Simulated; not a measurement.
# SiS2, pressure series

The parent structure is SiS₂ (space group Ibam, No. 72; made of chains).

SiS2 is modelled in the orthorhombic space group Ibam (No. 72), Pearson symbol oI12. Cell: a = 6.366 Å, b = 11.127 Å, c = 5.593 Å, α = β = γ = 90.00°. S on 8j has 2 Si at 2.149 Å (bent). Si on 4a is surrounded by 4 S at 2.149 Å (tetrahedral). (Neighbours: up to the widest gap in distance over summed covalent radii, below 1.35, at either atom.)
(The calculation used a cell of 6 atoms; values per cell refer to that cell.)

Cell and atoms are relaxed at each pressure.

Calculations: PBE, no spin-orbit coupling.

Candidates:
(a) pressure 9 GPa
(b) pressure 22.5 GPa
(c) pressure 0.9 GPa
(d) pressure 15 GPa

Before the change:

- Band gap = 3.10 eV

Problem. Order them by band gap, lowest first.

Solution. (b) pressure 22.5 GPa (1.26 eV), (d) pressure 15 GPa (1.91 eV), (a) pressure 9 GPa (2.14 eV), (c) pressure 0.9 GPa (2.81 eV)

From pressure 9 GPa on, the axis ratio c/a lies over 15 % from the base's, so the cell there is far from its starting form. Load acts through the strain it causes; cell and atoms are relaxed under it. Whether these cells are dynamically stable was not tested. No other phases were tried under pressure. No dispersion term is included, though the crystal is made of layers, chains or molecules, so its spacings can come out too wide.
